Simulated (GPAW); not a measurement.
A zone-centre phonon calculation of GeTe (R3m, 2 atoms in the cell) with GPAW.

Method: PBE, GPAW PAW datasets PBE (gpaw-data 1.0.1) (plane waves; GPAW).

```xyz
2
Lattice="2.1008 1.2129 3.6901 -2.1008 1.2129 3.6901 0.0000 -2.4258 3.6901" Properties=species:S:1:pos:R:3 pbc="T T T"
Ge     0.0000     0.0000    10.9842
Te     0.0000     0.0000     5.8537
```

Reference input (self-consistent single point, DFT PBE, plane waves, GPAW PAW datasets PBE (gpaw-data 1.0.1)): mode = pw; ecut = 550 eV; xc = PBE; kpts = 5 5 5; mesh shift (steps) = 0 0 0; occupations.name = fermi-dirac; occupations.width = 0 eV; nbands = -6; convergence.bands = -4; symmetry.symmorphic = false; symmetry.tolerance = 0.0005; maxiter = 120. This run's input differs from it in these lines:

```diff
@@ -2,2 +2,3 @@
 from ase.units import GPa
+from ase.vibrations import Vibrations
 from gpaw import GPAW
@@ -12,3 +13,3 @@
 
-calc = GPAW(mode={'name': 'pw', 'ecut': 550},
+calc = GPAW(mode={'name': 'pw', 'ecut': 825},
             xc='PBE',
@@ -17,4 +18,4 @@
             nbands=-6,
-            convergence={'bands': -4},
-            symmetry={'symmorphic': False, 'tolerance': 0.0005},
+            convergence={'density': 1e-05, 'bands': -4},
+            symmetry={'point_group': False},
             maxiter=120)
@@ -31 +32,6 @@
 
+vib = Vibrations(atoms, delta=0.02)
+vib.run()
+vib.summary()
+frequencies = vib.get_frequencies()
+
```

The program printed (abridged):

```
     iter     time        total  log10-change:
                         energy   eigst   dens
iter:   1 --:--:--    -7.941025   +0.11
iter:   2 --:--:--    -7.943574   -0.68  -1.26
iter:   3 --:--:--    -7.940535c  -1.59  -1.28
iter:   4 --:--:--    -7.943116c  -3.05  -1.64
iter:   5 --:--:--    -7.939911c  -3.56  -1.81
iter:   6 --:--:--    -7.939937c  -5.16  -2.50
iter:   7 --:--:--    -7.939902c  -5.20  -2.60
iter:   8 --:--:--    -7.939899c  -5.86  -3.01
iter:   9 --:--:--    -7.939899c  -6.36  -3.25
iter:  10 --:--:--    -7.939899c  -7.28  -3.81
iter:  11 --:--:--    -7.939899c  -8.53c -4.27
iter:  12 --:--:--    -7.939899c  -8.38c -4.29
iter:  13 --:--:--    -7.939899c  -9.47c -4.45
iter:  14 --:--:--    -7.939899c -10.21c -4.55
iter:  15 --:--:--    -7.939899c -10.24c -4.58
iter:  16 --:--:--    -7.939899c  -9.51c -4.63
iter:  17 --:--:--    -7.939899c -11.16c -5.04c
Converged after 17 iterations.

Dipole moment: (-0.000000, -0.000000, 2.651155) |e|*Ang

Energy contributions relative to reference atoms: (reference = -241888.321286)

Kinetic:        +12.608947
Potential:      -13.033040
External:        +0.000000
XC:              -7.663262
Entropy (-ST):   +0.000000
Local:           +0.147457
SIC:             +0.000000
--------------------------
Free energy:     -7.939899
Extrapolated:    -7.939899

Showing only first 2 kpts
 Kpt  Band  Eigenvalues  Occupancy
  0     3      4.18009    2.00000
  0     4      4.18010    2.00000
  0     5      8.28459    0.00000
  0     6      9.00477    0.00000

  1     3      4.04767    2.00000
  1     4      4.78232    2.00000
  1     5      7.70547    0.00000
  1     6      8.24552    0.00000

Fermi level: 6.14583

Gap: 0.776 eV
Transition (v -> c):
   [... lines left out ...]
Direct gap: 1.116 eV
Atomic positions and initial magnetic moments
Free energy:     -7.939510
Fermi level: 6.15092
Gap: 0.763 eV
Direct gap: 1.111 eV
Atomic positions and initial magnetic moments
Free energy:     -7.939510
Fermi level: 6.15092
Gap: 0.763 eV
   [... lines left out ...]
Direct gap: 1.118 eV
Transition at: (s=0, k=32, n=4, [0.20, 0.20, 0.40])

Forces in eV/Ang:
  0 Ge    0.00000   -0.00000    0.13361
  1 Te    0.00000   -0.00000   -0.13489

---------------------
  #    meV     cm^-1
---------------------
  0    0.3i      2.4i
  1    0.4       3.5
  2    0.6       4.6
  3   13.3     106.9
  4   13.3     107.5
  5   19.2     155.2
---------------------
Zero-point energy: 0.023 eV
```

The undisplaced cell converged in 17 iterations. The last forces in the log belong to a displaced cell. GPAW prints stress with tension positive. 

Summary of the result:
* **Pressure**: 0.24 GPa
* **Largest force (vector length), undisplaced cell**: 0.050 eV/Å
* **Zone-centre frequencies (cm⁻¹; negative means imaginary)**: -2, 3, 5, 107, 108, 155

The first three are the acoustic modes, which are zero but for numerical noise, so the imaginary one is no instability. The optical frequencies leave out the LO–TO splitting of this polar crystal, and their convergence with the 5 × 5 × 5 k-mesh wasn't tested here.

The starting cell comes from a database of computed structures (which also holds hypothetical and non-ambient phases and stackings), without a prior relaxation at this level. Its lattice was rescaled by up to half a per cent. Spin-orbit coupling is off. The log's line on a gap gives a spacing of levels on this mesh, which the program prints for metals too.

Cost on one core of a shared machine: roughly 5 min.
